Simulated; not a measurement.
# By hand: energy of the reaction between neutral defects in TiO2 (rutile, P4₂/mnm)

Consider the energy of the reaction between neutral defects in TiO2 (rutile, P4₂/mnm). Reaction: cell B + cell C → cell A + 32 TiO2 (rutile). A negative value means that the right-hand side lies lower.

A: a supercell of 96 sites of TiO2 (rutile, P4₂/mnm) with In on a Ti site (6 O at 2.11–2.15 Å); Nb on a Ti site (6 O at 1.96–2.03 Å); the closest two of these centres are 3.0 Å apart; spin state with PBE: run without spin.

B: a supercell of 96 sites of TiO2 (rutile, P4₂/mnm) with In on a Ti site (6 O at 2.11–2.14 Å); partly filled levels (a metallic host or states in the gap) with PBE; an odd number of electrons; spin state with PBE: no moments.

C: a supercell of 96 sites of TiO2 (rutile, P4₂/mnm) with Nb on a Ti site (6 O at 1.95–2.07 Å); partly filled levels (a metallic host or states in the gap) with PBE; an odd number of electrons; spin state with PBE: no moments.

Method: PAW, neutral cells at 0 K with nuclei at rest, on structures from PBE. The program runs with its default PAW set. Other levels take these structures. The lattices are those relaxed with PBE, so at other levels the solids can be strained, which adds to the spread. Larger cells are relaxed from a start prepared with the learned potential CHGNet, on a coarser mesh till forces fall under 0.03 eV/Å, which some starts already meet. A dispersion term (D3(BJ), or D4 for r2SCAN) was computed beside these levels and is taken off wherever the name lacks it. The PAW files were made for PBE and serve at the other functionals too. Space groups of crystals are read within 0.01 Å. The runs are scalar-relativistic, without spin-orbit coupling. No Hubbard U is applied. Cell A has symmetry Cmm2 within 0.02 Å and got no random move, so less symmetric positions, which may lie lower, weren't tried.

Total energies of the cells in eV, at zero smearing width. They compare only within one column; the weights balance every element.

| cell | atoms | weight | PBE | r2SCAN+D4 |
|---|---|---|---|---|
| A: TiO2:In_Ti + Nb_Ti | 96 | +1 | -121582.01267 | -121849.93690 |
| B: TiO2:In_Ti | 96 | −1 | -119528.71903 | -119789.66025 |
| C: TiO2:Nb_Ti | 96 | −1 | -118488.30436 | -118746.59828 |
| TiO2 (rutile) | 96 | +1 | -116436.88257 | -116688.55194 |

PBE: (-121582.01267) − (-119528.71903) − (-118488.30436) + (-116436.88257) = -1.872 eV.

r2SCAN+D4: (-121849.93690) − (-119789.66025) − (-118746.59828) + (-116688.55194) = -2.230 eV.

What follows from the PBE value: Per mole of the reaction as written, -1.872 eV × 96.485 = -180.6 kJ.
